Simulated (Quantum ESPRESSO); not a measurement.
Troubleshooting Quantum ESPRESSO: a failed run on Y₅Sn₃ (P6_3/mcm, 16 atoms in the cell). The aim is a self-consistent single point with DFT, PBEsol, plane waves, GBRV 1.5 ultrasoft (PBESOL) pseudopotentials.

Cell that was meant: a = 8.9020 Å, b = 8.9020 Å, c = 6.5360 Å, α = 90.00°, β = 90.00°, γ = 120.00°.

Part of the input:

```fortran
  occupations = 'smearing',
  smearing = 'marzari-vanderbilt',
  degauss = 0.0099958,
  mixing_beta = 0.3,
/
&electrons
  conv_thr = 1.0d-9,
/
ATOMIC_SPECIES
Sn   118.7100  sn_pbesol_v1.4.uspp.F.UPF
Y     88.9058  y_pbesol_v1.4.uspp.F.UPF
```

The program printed (abridged):

```
     This program is part of the open-source Quantum ESPRESSO suite
     for quantum simulation of materials; please cite

 %%%%%%%%%%%%%%%%%%%%%%%%%%%%%%%%%%%%%%%%%%%%%%%%%%%%%%%%%%%%%%%%%%%%%%%%%%%%%%
     Error in routine  read_namelists (1):
      bad line in namelist &system: "  mixing_beta = 0.3," (error could be in the previous line)
 %%%%%%%%%%%%%%%%%%%%%%%%%%%%%%%%%%%%%%%%%%%%%%%%%%%%%%%%%%%%%%%%%%%%%%%%%%%%%%

     stopping ...
```

Read the log: what does the program object to, and what is the fix?

The fault is a keyword in the wrong namelist. Each namelist knows its own keys alone. To fix it, move `mixing_beta` from `&system` to `&electrons`. The program stopped before any SCF iteration.

The sound input it was made from differs as follows (other fixes are possible):
```diff
-  mixing_beta = 0.3,
 /
 &electrons
   conv_thr = 1.0d-9,
+  mixing_beta = 0.3,
 /
```

With that input, the run converged in 17 iterations: free energy E − TS -25592.0379 eV; Fermi level (on the code's own zero) 10.85 eV; pressure -0.80 GPa; largest force (vector length) 0.369 eV/Å (DFT, PBEsol, plane waves, GBRV 1.5 ultrasoft (PBESOL) pseudopotentials).

On the sound input: the starting cell comes from a database of published, mostly measured structures (it also holds non-ambient and calculated ones), without a prior relaxation at this level.
